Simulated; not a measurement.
The reference is PtS2 in the CdI2 type structure (space group P-3m1, No. 164; a = 3.584 Å, c = 4.656 Å as relaxed with PBE-D3(BJ), which draws the layers closer together than in the real crystal).

One thing is altered: a negative pressure of −2 GPa, under which the layers move apart (relaxed cell a = 3.582 Å, c = 5.127 Å).

Levels (PAW): PBE-D3(BJ) (420 eV, no SOC); r2SCAN (500 eV, spin-orbit coupling left out); HSE06 (420 eV, spin-orbit coupling left out); PBE+SOC (420 eV, noncollinear with spin-orbit coupling); HSE06+SOC (420 eV, noncollinear with spin-orbit coupling).

One geometry, relaxed with PBE-D3(BJ), under each level:

Notes on the quantities. band gap: uncertain where the band edge found is a saddle point, since the true edge then lies off the sampled points; electron mass: principal values.

The valence-band top lists the three highest levels at Γ (Kramers pairs under SOC), from the VBM.

| level | band gap | lowest conduction level above the VBM at special points | valence-band top at Γ | electron mass |
|---|---|---|---|---|
| PBE-D3(BJ) | 0.63 eV | K 0.83 eV; M 1.53 eV; L 1.76 eV; H 2.07 eV | – | – |
| r2SCAN | 0.79 eV | K 0.98 eV; M 1.69 eV; L 1.90 eV; H 2.23 eV | – | 0.21, 0.36, 0.52 mₑ |
| HSE06 | [?] | [?] | – | – |
| PBE+SOC | 0.69 eV | K 0.78 eV; M 1.55 eV; L 1.74 eV; H 2.07 eV | – | – |
| HSE06+SOC | 1.27 eV | K 1.39 eV; M 2.22 eV; L 2.39 eV; Γ 2.60 eV | 0.00, -1.07, -1.32 eV | – |

Q: Give the withheld HSE06 results.

A: 
- HSE06, band gap: 1.19 eV
- HSE06, lowest conduction level above the VBM at special points: K 1.43 eV; M 2.18 eV; L 2.40 eV; Γ 2.74 eV

The other levels were not relaxed again; they use the same geometry. HSE06 was sampled on its mesh, a few special points and the semilocal edge points, so its gap is an upper bound. Differences between runs with and without spin-orbit coupling are approximate. Spin-orbit coupling is missing from the scalar runs, and it is large for Pt. Effective masses come from finite differences of ±0.01 Å⁻¹. No symmetry-breaking start was tried, so stability is untested.
